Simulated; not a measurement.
Consider Li2S in the anti-fluorite structure (space group Fm-3m, No. 225; a = 5.6549 Å). Axes: x, y, z lie along the cube axes.

All numbers come from PBEsol, scalar-relativistic without spin-orbit coupling.

Base values:

| Quantity | Value |
|---|---|
| Electron mass | 0.62 mₑ along k, 0.33 mₑ across (at X) |
| Band gap | 3.20 eV |
| Shortest interatomic distance | 4.627 bohr |

The change: the cell is compressed by 2.50 % along z with no lateral relaxation, atoms relaxed at fixed cell.

**Question.** What does the calculation give for the hole mass, electron mass, stress, band gap and shortest interatomic distance after the change?

**Answer.** The hole mass is 0.46 mₑ along z, 0.86 mₑ across (at Γ); the electron mass changes from 0.62 mₑ along k, 0.33 mₑ across (at X) to 0.57 mₑ along k, 0.33 mₑ across (at X); the stress (xx, yy, zz, yz, xz, xy; compression positive) amounts to (0.56, 0.56, 2.22, 0.00, 0.00, 0.00) GPa; the band gap drops by 0.147 eV (3.20 eV → 3.06 eV); the shortest interatomic distance decreases by 0.038 bohr (4.627 bohr → 4.589 bohr).

The cells carry an imposed strain or load. Masses are band curvatures over ±0.01 Å⁻¹ around the edge. Along k means along the line from Γ to the band edge. No phonon test of stability was made.
